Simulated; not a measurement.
A constructed model of the (110) surface of bcc W, a cell of two sites (a+b, b-a) layer of Si, one a cell, on the site that continues the host's stacking (bottom of the slab: a bare face, its two planes held)

The numbers are results of PBE (plane waves to 420 eV, PAW), not measurements.

Slab: 13 atoms, 13.6 Å thick at the start with caps and adatoms (thin: gaps and levels are the slab's own); k 12x8x1, smearing 0.1 eV, dipole-corrected; 4 atoms held, the rest relaxed; start symmetry kept, larger cells not searched; no spin, no spin-orbit, no U. It is one candidate, not shown to be the stable structure of the face.

```json
{
 "work_function_of_the_top_face": "5.06 eV",
 "energy_released_by_relaxation": "0.57 eV",
 "cost": "roughly 16 core-minutes"
}
```
